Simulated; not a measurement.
The reference is RuBr3 (space group P6_3/mcm, No. 193; a = 6.5300 Å, c = 5.7996 Å; made of chains). Axes: x lies along a and z along c of the hexagonal cell.

The values are results of PBEsol, PAW, 420 eV (scalar-relativistic without spin-orbit coupling), not measurements.

For the base:

* **Pressure**: 0.0 GPa
* **Volume per atom**: 26.77 Å³

One thing is altered: biaxial strain −1.44 %, plane normal [001], relaxed out of plane (Cartesian); in-plane vectors clamped, the third vector and the atoms free.

Task: How does this affect the energy relative to the base, pressure and volume per atom?

Result: The energy increases by 0.6 meV/atom; the pressure (mean of the normal stresses, compression positive) goes from zero to 0.2 GPa; the volume per atom falls by 0.72 Å³ (26.77 Å³ → 26.05 Å³).

Without a gap, meshes like the base's 8×8×8 leave anisotropic stresses uncertain by several tenths of a GPa, and small strain energies with them. The hexagonal cell holds the Ru atoms evenly spaced along the chains, as in the high-temperature form; at room temperature RuBr3 is orthorhombic, with the Ru atoms paired. No phonon test of stability was made. No Hubbard U is applied, and correlation can decide whether such a compound is a metal. All final runs are without spin polarisation. No dispersion term is included in the PBEsol runs.
